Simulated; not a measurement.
Consider C in the diamond structure (space group Fd-3m, No. 227; a = 3.572 Å).

The change: cell and atoms relaxed at a pressure of 0.7 GPa.

Calculations: PBE (PAW, no spin-orbit coupling), earlier PAW set.

Base, band edges from the VBM (valence, conduction): X -6.28, 4.76; W -8.29, 10.60; L -2.80, 8.45; Γ 0.00, 5.58; K -5.35, 5.67; U -5.35, 5.67 eV.

Task: Give the band edges at the high-symmetry points of the new zone, measured from its valence-band maximum.

Result: 
| point | valence edge (eV) | conduction edge (eV) |
|---|---|---|
| Γ | 0.00 | 5.59 |
| X | -6.29 | 4.76 |
| U | -5.36 | 5.68 |
| K | -5.36 | 5.68 |
| L | -2.80 | 8.46 |
| W | -8.31 | 10.61 |

The gap is 4.13 eV, indirect, Γ → Γ–X (71 % along).

Load acts through the strain it causes; cell and atoms are relaxed under it. No phonon test of stability was made.
